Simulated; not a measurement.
Base system: LiNbO₂ (space group P6_3/mmc, No. 194; a = 2.892 Å, c = 10.393 Å).

Levels (PAW): PBEsol (420 eV, spin-orbit coupling left out); r2SCAN (500 eV, no spin-orbit coupling); HSE06 (420 eV, without spin-orbit coupling).

At the geometry relaxed with PBEsol, these levels gave the following band gaps, in shuffled order: (a) 1.66 eV, (b) 2.43 eV, (c) 1.87 eV.

Match each gap to its level.

(a) PBEsol; (b) HSE06; (c) r2SCAN.

Single points use the geometry relaxed with PBEsol. No phonon test of stability was made.
